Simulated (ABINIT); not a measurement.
```xyz
4
Lattice="-2.1022 2.1022 4.6325 2.1022 -2.1022 4.6325 2.1022 2.1022 -4.6325" Properties=species:S:1:pos:R:3 pbc="T T T"
Hg     0.0000     2.1022     2.3163
Hg     2.1022     0.0000     2.3163
Hg     0.0000     0.0000     4.6325
Pt     0.0000     0.0000     0.0000
```

Method of the run: LDA (PW92), PAW (JTH v2.0 LDA PAW) (plane waves; ABINIT).

The set-up and first iterations of an ABINIT log for Hg3Pt (I4/mmm, 4 atoms in the cell):

```
 Symmetries : space group I4/m m m (#139); Bravais tI (body-center tetrag.)

 -outvars: echo values of preprocessed input variables --------
            acell      1.8897261329E+00  1.8897261329E+00  1.8897261329E+00 Bohr
             ecut      2.10000000E+01 Hartree
              ixc       -1012
         kptrlatt        3    0    0      0    3    0      0    0    3
          kptrlen      2.38353236E+01
            natom           4
            nband          30
            ngfft          45      45      45
          ngfftdg          64      64      64
             nkpt           6
            nstep          50
             nsym          16
           ntypat           2
           occopt           3
        pawecutdg      4.20000000E+01 Hartree
         pawxcdev           0
            rprim     -2.1021850000E+00  2.1021850000E+00  4.6325300000E+00
                       2.1021850000E+00 -2.1021850000E+00  4.6325300000E+00
   [... lines left out ...]
           useylm           1
             xred      7.5000000000E-01  2.5000000000E-01  5.0000000000E-01
                       2.5000000000E-01  7.5000000000E-01  5.0000000000E-01
                       5.0000000000E-01  5.0000000000E-01  0.0000000000E+00
                       0.0000000000E+00  0.0000000000E+00  0.0000000000E+00
            znucl       80.00000   78.00000

== DATASET  1 ==================================================================

 Real(R)+Recip(G) space primitive vectors, cartesian coordinates (Bohr,Bohr^-1):
 R(1)= -3.9725539  3.9725539  8.7542130  G(1)=  0.0000000  0.1258636  0.0571154
 R(2)=  3.9725539 -3.9725539  8.7542130  G(2)=  0.1258636  0.0000000  0.0571154
 R(3)=  3.9725539  3.9725539 -8.7542130  G(3)=  0.1258636  0.1258636  0.0000000
 Unit cell volume ucvol=  5.5260741E+02 bohr^3
 Angles (23,13,12)=  1.35096141E+02  1.35096141E+02  6.53808545E+01 degrees

 Coarse grid specifications (used for wave-functions):

 getcut: wavevector=  0.0000  0.0000  0.0000  ngfft=  45  45  45
         ecut(hartree)=     21.000   => boxcut(ratio)=   2.05232

 Fine grid specifications (used for densities):

 getcut: wavevector=  0.0000  0.0000  0.0000  ngfft=  64  64  64
         ecut(hartree)=     42.000   => boxcut(ratio)=   2.10957

   7.15555493E+03                                ecore*ucvol(ha*bohr**3)

_setup2: Arith. and geom. avg. npw (full set) are    2539.963    2539.931
--- !BeginCycle
solver: {iscf: 17, nstep: 50, nline: 4, wfoptalg: 10, }
tolerances: {tolvrs: 1.00E-12, }
...

     iter   Etot(hartree)      deltaE(h)  residm     nres2
 ETOT  1  -153.84721441762    -1.538E+02 1.563E-01 6.028E+01
 ETOT  2  -154.51223958353    -6.650E-01 1.796E-02 6.800E+01
 ETOT  3  -154.35796145060     1.543E-01 4.709E-03 2.090E+01
 ETOT  4  -154.35915242134    -1.191E-03 1.762E-03 1.073E+01
 ETOT  5  -154.34433090410     1.482E-02 9.448E-04 5.645E+00
```

How does the run end?

The run ended unconverged after 50 iterations. It only just missed its very tight tolerance: the density residual ended at 3.451E-12 against 1E-12, while the total energy had stopped changing in its printed digits. The log goes on:

```
   [... 41 lines left out ...]
 ETOT 47  -154.33812095233     1.421E-12 4.445E-07 4.428E-11
 ETOT 48  -154.33812095233    -1.194E-12 6.268E-07 2.883E-11
 ETOT 49  -154.33812095233     9.663E-13 3.715E-07 1.061E-11
 ETOT 50  -154.33812095233    -2.075E-12 5.229E-07 3.451E-12

 Cartesian components of stress tensor (hartree/bohr^3)
  sigma(1 1)=  3.53803311E-04  sigma(3 2)=  0.00000000E+00
  sigma(2 2)=  3.53803311E-04  sigma(3 1)=  0.00000000E+00
  sigma(3 3)=  3.11319404E-04  sigma(2 1)=  0.00000000E+00
 scprqt:  WARNING -
  nstep=   50 was not enough SCF cycles to converge;
  density residual=  3.451E-12 exceeds tolvrs=  1.000E-12

 ----iterations are completed or convergence reached----

 reduced coordinates (array xred) for    4 atoms
       0.750000000000      0.250000000000      0.500000000000
       0.250000000000      0.750000000000      0.500000000000
       0.500000000000      0.500000000000      0.000000000000
       0.000000000000      0.000000000000      0.000000000000
 cartesian forces (eV/Angstrom) at end:
    1     -0.00000000000000    -0.00000000000000    -0.00000000000000
    2     -0.00000000000000    -0.00000000000000    -0.00000000000000
    3     -0.00000000000000    -0.00000000000000    -0.00000000000000
    4     -0.00000000000000    -0.00000000000000    -0.00000000000000
 frms,max,avg= 0.0000000E+00 0.0000000E+00   0.000E+00  0.000E+00  0.000E+00 e/A
 length scales=  1.889726132886  1.889726132886  1.889726132886 bohr
   [... lines left out ...]
 Fermi (or HOMO) energy (hartree) =   0.20421   Average Vxc (hartree)=  -0.41172
   [... lines left out ...]
local_psp           : -6.94141813662071E+01
internal            : -1.54336750669984E+02
'-kT*entropy'       : -1.37051307489643E-03
total_energy        : -1.54338121183059E+02
total_energy_eV     : -4.19975385974342E+03
...

-Cartesian components of stress tensor (GPa)         [Pressure= -9.9926E+00 GPa]
- sigma(1 1)=  1.04092510E+01  sigma(3 2)=  0.00000000E+00
- sigma(2 2)=  1.04092510E+01  sigma(3 1)=  0.00000000E+00
- sigma(3 3)=  9.15933155E+00  sigma(2 1)=  0.00000000E+00

 Calculation completed.
```

The starting cell comes from a database of computed structures (which also holds hypothetical and non-ambient phases and stackings), without a prior relaxation at this level.

The run was DFT, LDA (PW92), plane waves, PAW (JTH v2.0 LDA PAW). Main settings of its input:

* **pseudos**: [Hg.LDA_PW-JTH.xml, Pt.LDA_PW-JTH.xml]
* **ecut**: 21 Ha
* **pawecutdg**: 42 Ha
* **pawxcdev**: 0
* **occopt**: 3
* **tsmear**: 0.00367493 Ha
* **ngkpt**: 3 3 3
* **nshiftk**: 1
* **shiftk**: 0 0 0
* **potentials**: JTH v2.0 LDA PAW
* **nband**: 30
* **kptopt**: 1
